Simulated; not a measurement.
Input:

```yaml
crystal:
  lattice:
    - [3.12111, 0.01342, 0.01026]
    - [0.01342, 3.20858, 0.05653]
    - [0.01026, 0.05653, 3.11416]
  atoms:
    - { symbol: Ti, position: [0.00000, 0.00000, 0.00000] }
    - { symbol: Al, position: [0.50000, 0.50000, 0.50000] }
```

This is a strained cell of TiAl in the CsCl-type (B2) structure, a hypothetical form: the stable phase of TiAl is the L1₀ one. The cell was held fixed. No spin polarisation.

The values are results of PBEsol (PAW; 420 eV plane waves; without spin-orbit coupling), not measurements. Γ-centred 18×18×18 mesh, Fermi–Dirac width 0.1 eV.

Predict the band gap.

Zero.

What stress (xx, yy, zz, yz, xz, xy; compression positive) does the calculation give?

(0.9, 2.7, 0.6, -2.9, -0.3, -0.6) GPa.

Each relaxation kept the symmetry of its starting cell; stability was not tested. Run without spin polarisation: TiAl.
